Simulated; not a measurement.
**BN, response to strain**

Start from BN in the zinc blende structure (space group F-43m, No. 216; a = 3.6247 Å). Axes: x, y, z lie along the cube axes.

Strains are applied to the cell and any free atomic positions relax; under biaxial strain the out-of-plane vector relaxes too.

Calculations: PBE, spin-orbit coupling left out.

Notes on the quantities. pressure: mean of the normal stresses, compression positive.

```json
[
 {"variant": "base", "pressure": "0.00 GPa", "gap character": "–", "ratio −ε⊥/ε∥": "–"},
 {"variant": "biaxial strain −3.00 %, plane normal [001], relaxed out of plane", "pressure": "19.52 GPa", "gap character": "indirect, Γ → X", "ratio −ε⊥/ε∥": "0.43"},
 {"variant": "biaxial strain −2.50 %, plane normal [001], relaxed out of plane", "pressure": "15.97 GPa", "gap character": "indirect, Γ → X", "ratio −ε⊥/ε∥": "0.43"},
 {"variant": "biaxial strain −1.50 %, plane normal [001], relaxed out of plane", "pressure": "9.23 GPa", "gap character": "indirect, Γ → X", "ratio −ε⊥/ε∥": "0.43"},
 {"variant": "biaxial strain −1.00 %, plane normal [001], relaxed out of plane", "pressure": "6.04 GPa", "gap character": "indirect, Γ → X", "ratio −ε⊥/ε∥": "0.43"},
 {"variant": "biaxial strain −0.50 %, plane normal [001], relaxed out of plane", "pressure": "2.96 GPa", "gap character": "indirect, Γ → X", "ratio −ε⊥/ε∥": "–"},
 {"variant": "biaxial strain +0.50 %, plane normal [001], relaxed out of plane", "pressure": "-2.86 GPa", "gap character": "indirect, Γ → M", "ratio −ε⊥/ε∥": "–"},
 {"variant": "biaxial strain +1.00 %, plane normal [001], relaxed out of plane", "pressure": "-5.61 GPa", "gap character": "indirect, Γ → M", "ratio −ε⊥/ε∥": "0.43"},
 {"variant": "biaxial strain +1.50 %, plane normal [001], relaxed out of plane", "pressure": "-8.27 GPa", "gap character": "indirect, Γ → M", "ratio −ε⊥/ε∥": "0.43"},
 {"variant": "biaxial strain +2.00 %, plane normal [001], relaxed out of plane", "pressure": "-10.83 GPa", "gap character": "indirect, Γ → M", "ratio −ε⊥/ε∥": "0.44"}
]
```

Stability against distortions was not tested. Labels are those of the standard path for the cell's own space group.
